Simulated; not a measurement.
```
CELL_PARAMETERS angstrom
      0.00000     0.00000    -6.08955
      0.00000     6.67005     0.00000
      6.67005     0.00000     0.00000
ATOMIC_POSITIONS crystal
  Hf 0.01018 0.00000 0.00000
  Hf 0.48982 0.50000 0.50000
  Hf 0.75000 0.50000 0.00000
  Hf 0.25000 0.00000 0.50000
  Ge 0.75000 0.00000 0.50000
  Si 0.25000 0.50000 0.00000
  Si 0.50592 0.00000 0.00000
  Si 0.99408 0.50000 0.50000
  O  0.17416 0.31669 0.50000
  O  0.68562 0.81625 0.00000
  O  0.94837 0.00000 0.68982
  O  0.42981 0.50000 0.18341
  O  0.68562 0.18375 0.00000
  O  0.17416 0.68331 0.50000
  O  0.94837 0.00000 0.31018
  O  0.42981 0.50000 0.81659
  O  0.55163 0.18982 0.50000
  O  0.07019 0.68341 0.00000
  O  0.32584 0.00000 0.18331
  O  0.81438 0.50000 0.68375
  O  0.55163 0.81018 0.50000
  O  0.07019 0.31659 0.00000
  O  0.81438 0.50000 0.31625
  O  0.32584 0.00000 0.81669
```

Values marked by level come from PBE (plane waves to 420 eV, PAW); PBE with spin-orbit coupling (plane waves to 420 eV, PAW); HSE06 (plane waves to 420 eV, PAW). Geometries and values that name no level are of the first. Values not marked SOC have no spin–orbit coupling; PBE gaps are too small against experiment. Its k-point mesh 4×4×4, Fermi–Dirac width 0.01 eV. HSE06 ran on meshes of its own (3×3×3); its edges and gaps are taken over the mesh and over extra points off it, mostly where PBE has its edges.

### Question
Give the composition and order of this alloy cell, and its volume, bond lengths and gap.

### Answer
A 24-atom cell of Hf(Si,Ge)O4 started in the zircon structure, site fractions Si 0.750, Ge 0.250, short-range order -0.33 among the nearest mixed sites of the first mixed sublattice (0 is random, a negative value favours unlike neighbours), space group P-4m2 at the end, an ordered arrangement that its symmetry holds.
- volume per atom: 11.29 Å³
- Hf–O bonds (within 1.22 times the sum of covalent radii): 2.211 Å on average, from 2.103 to 2.326 (32)
- O–Si bonds (within 1.22 times the sum of covalent radii): 1.642 Å on average, from 1.642 to 1.643 (12)
- Hf–Si bonds (within 1.22 times the sum of covalent radii): 3.045 Å on average, from 3.019 to 3.071 (6)
- Ge–O bonds (within 1.22 times the sum of covalent radii): 1.750 Å on average, from 1.750 to 1.750 (4)
- PBE gap over the mesh and listed points off it: 4.85 eV
- HSE06 gap (3×3×3 mesh): 6.74 eV
- PBE+SOC gap over the mesh and listed points off it: 4.85 eV
